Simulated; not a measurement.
The parent structure is ZrSe₂ in the CdI2 type structure (space group P-3m1, No. 164; a = 3.660 Å, c = 5.841 Å; layered, stacked along the Cartesian z axis; relaxed with 0.1 eV smearing). Axes: x lies along a and z along c of the hexagonal cell.

Calculations: PBEsol-D3(BJ) (PAW; 420 eV plane waves; without spin-orbit coupling).

Strains are applied to the cell and any free atomic positions relax.

One change was made to it. Results:

```tsv
quantity	base	after
energy relative to the base (free energy F)	0 meV/atom	+0.2 meV/atom
largest internal atomic displacement	–	0.017 Å
shortest interatomic distance	2.655 Å	2.654 Å
```

### Question
Which of these changes matches the shifts?
(A) tensor shear ε_xz = +1.43 %
(B) tensor shear ε_xz = +0.57 %
(C) tensor shear ε_xz = +1.71 %

### Answer
B, tensor shear ε_xz = +0.57 %. For comparison, the largest internal atomic displacement in the other runs: tensor shear ε_xz = +1.43 % gives 0.041 Å; tensor shear ε_xz = +1.71 % gives 0.050 Å.

No phonon test of stability was made. All final runs are without spin polarisation.
